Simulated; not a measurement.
## Species added to surfaces of TiAl (P4/mmm)

Each row is the slab with the species less the slab without it and the free species; negative binds. Values in eV.

Plane-wave PAW calculations with the program, its default PAW set, cutoff 420 eV, 500 eV for r2SCAN. The structures are at rest with PBE, within the held lattices; other levels are single points on them. Neutral cells; Fermi-Dirac smearing of at most 0.10 eV in the solids, energies taken to zero width. The lattices are those relaxed with PBE, so at other levels the solids can be strained, which adds to the spread. Larger cells are relaxed from a start prepared with the learned potential CHGNet till forces fall under 0.03 eV/Å, which some starts already meet. A dispersion term (D3(BJ), or D4 for r2SCAN) was computed beside these levels and is taken off wherever the name lacks it. The PAW files were made for PBE and serve at the other functionals too. Space groups of crystals are read within 0.01 Å. Static lattices, no vibrational contributions. The structures are the rest points that the relaxations reached, not proven lowest. No correction for cell size. For some rows a cell is symmetric and got no random move, so less symmetric positions weren't tried.

| system | PBE | r2SCAN | PBEsol | RPBE | LDA |
|---|---|---|---|---|---|
| O on TiAl(101), 28 Å² cell of 4 atoms a plane, bound to 1 Ti and 2 Al, above the top plane (from O2) | -4.01 | -4.22 | -4.18 | [?] | -4.59 |
| H on TiAl(101), 14 Å² cell of 2 atoms a plane, bound to 2 Ti and 1 Al, above the top plane (from H2) | -0.90 | -1.00 | -1.03 | -0.77 | -1.17 |
| O on TiAl(101), 28 Å² cell of 4 atoms a plane, bound to 1 Al and 2 Ti, above the top plane (from O2) | -4.99 | -5.36 | -5.18 | -4.73 | -5.57 |
| 2 H on TiAl(101), 14 Å² cell of 2 atoms a plane, bound to 1 Al and 2 Ti; 1 Ti and 2 Al, above the top plane (from H2) | -1.07 | -1.23 | -1.33 | -0.83 | -1.61 |

Q: Complete the blanks.

A: 
- O on TiAl(101), 28 Å² cell of 4 atoms a plane, bound to 1 Ti and 2 Al, above the top plane (from O2), RPBE: -3.74
